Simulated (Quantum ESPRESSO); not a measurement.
Input and output of a self-consistent single point for the (100) slab of CaF2 (cut from a parent of space group no. 225; 12 atoms in the cell) (Quantum ESPRESSO).

Computed with LDA (PZ), GBRV 1.5 ultrasoft (LDA) pseudopotentials (plane waves; Quantum ESPRESSO).

```
CELL_PARAMETERS angstrom
      3.86884     0.00000     0.00000
     -3.86884     3.86884     0.00000
      0.00000     0.00000    19.65310
ATOMIC_POSITIONS crystal
  Ca 0.00000 0.00000 0.46491
  Ca 0.00000 0.50000 0.32458
  Ca 0.00000 0.00000 0.74559
  Ca 0.00000 0.50000 0.60525
  F  0.50000 0.00000 0.25441
  F  0.50000 0.50000 0.25441
  F  0.50000 0.50000 0.39475
  F  0.50000 0.00000 0.39475
  F  0.50000 0.00000 0.53509
  F  0.50000 0.50000 0.53509
  F  0.50000 0.50000 0.67542
  F  0.50000 0.00000 0.67542
```

Reference input (self-consistent single point, DFT, LDA (PZ), plane waves, GBRV 1.5 ultrasoft (LDA) pseudopotentials): ecutwfc = 40 Ry; ecutrho = 200 Ry; occupations = smearing; smearing = mp; degauss = 0.0099958 Ry; potentials = {Ca: ca_lda_v1.uspp.F.UPF, F: f_lda_v1.4.uspp.F.UPF}; K_POINTS = automatic 5 5 1 0 0 0; conv_thr = 1e-08 Ry; mixing_beta = 0.4. This run's input differs from it in these lines:

```diff
@@ -16,3 +16,3 @@
  smearing = 'mp'
- degauss = 0.0099958
+ degauss = 0.000734986
 /
```

Output (repeated stretches shortened):

```
     Self-consistent Calculation

     iteration #  1     ecut=    40.00 Ry     beta= 0.40

     negative rho (up, down):  1.207E-05 0.000E+00

     total energy              =    -688.63306571 Ry
     estimated scf accuracy    <       3.28983352 Ry

     iteration #  2     ecut=    40.00 Ry     beta= 0.40

     negative rho (up, down):  7.891E-05 0.000E+00

     total energy              =    -676.81215481 Ry
     estimated scf accuracy    <     435.01923073 Ry

     iteration #  3     ecut=    40.00 Ry     beta= 0.40

     negative rho (up, down):  2.952E-05 0.000E+00

     total energy              =    -689.94769179 Ry
     estimated scf accuracy    <       0.69282491 Ry

   [... 95 blocks of this kind left out ...]

     iteration # 99     ecut=    40.00 Ry     beta= 0.40

     negative rho (up, down):  8.467E-05 0.000E+00

     total energy              =    -689.78183641 Ry
     estimated scf accuracy    <       0.00701839 Ry

     iteration #100     ecut=    40.00 Ry     beta= 0.40

     negative rho (up, down):  7.782E-05 0.000E+00

     total energy              =    -689.77973517 Ry
     estimated scf accuracy    <       0.00796493 Ry
     End of self-consistent calculation

     convergence NOT achieved after 100 iterations: stopping

   JOB DONE.
```

The run ended unconverged after 100 iterations. 

The starting cell comes from a database of computed structures (which also holds hypothetical and non-ambient phases and stackings), without a prior relaxation at this level. The slab is cut from that crystal, and its faces are unrelaxed. Its lattice was rescaled in the plane by a random factor within 2.5 % of one. The two faces of this cut differ, and no dipole correction was used.

Cost on one core of a shared machine: roughly 9 min.
